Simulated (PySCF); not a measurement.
PySCF 2.14.0, B3LYP/def2-tzvp, df: Al(F)3(SH2) (S.[F][Al]([F])[F]), 7 atoms. The geometry is a generated start, not checked to be a minimum at this level.

```yaml
task: energy
method: b3lyp
basis: def2-tzvp
two_electron_scheme: density fitting
mol.max_memory: 3000 MB
mf.max_cycle: 100
mf.conv_tol: 1e-09 (default)
mf.grids.level: 3 (default)
basis_functions: 179
grid_points: 100464
```

```xyz
7

Al     0.9030     0.3723    -0.2951
F      1.3226     1.6720     0.6150
F      1.7990    -1.0066    -0.2819
F     -0.0193     0.6242    -1.6427
S     -1.0028    -0.4699     1.0434
H     -1.8431     0.3021     0.3603
H     -1.1594    -1.4940     0.2011
```

With the defaults (mf.DIIS = CDIIS, mf.diis = true, mf.damp = 0, mf.diis_start_cycle = 1, mf.diis_space = 8, mf.diis_damp = 0, newton = off, mf.init_guess = minao) it converges in 12 Fock builds. One run each on 2 threads, 1 BLAS thread, with these changes:
- mf.diis_space = 12
- newton = Hessian by the SCF's own integrals
- mf.diis_damp = 0.3
- mf.DIIS = EDIIS
- mf.diis_space = 5
- mf.diis_space = 3
- mf.diis = false
- mf.damp = 0.7, mf.diis_start_cycle = 8
- mf.init_guess = mod_huckel

Task: Which runs fail or end elsewhere than the default run?

Result: No convergence: mf.DIIS = EDIIS; mf.diis = false (the run ends without SCF convergence in 100 cycles). The rest reach the solution of the defaults.

| setting | Fock builds | end |
|---|---|---|
| mf.diis_damp = 0.3 | 11 | same solution |
| the defaults | 12 | same solution |
| mf.diis_space = 12 | 12 | same solution |
| mf.diis_space = 5 | 12 | same solution |
| mf.init_guess = mod_huckel | 13 | same solution |
| mf.damp = 0.7, mf.diis_start_cycle = 8 | 15 | same solution |
| mf.diis_space = 3 | 15 | same solution |
| newton = Hessian by the SCF's own integrals | 27 | same solution |
| mf.DIIS = EDIIS | 101 | no convergence |
| mf.diis = false | 101 | no convergence |

Under newton the count holds the products with the orbital Hessian.
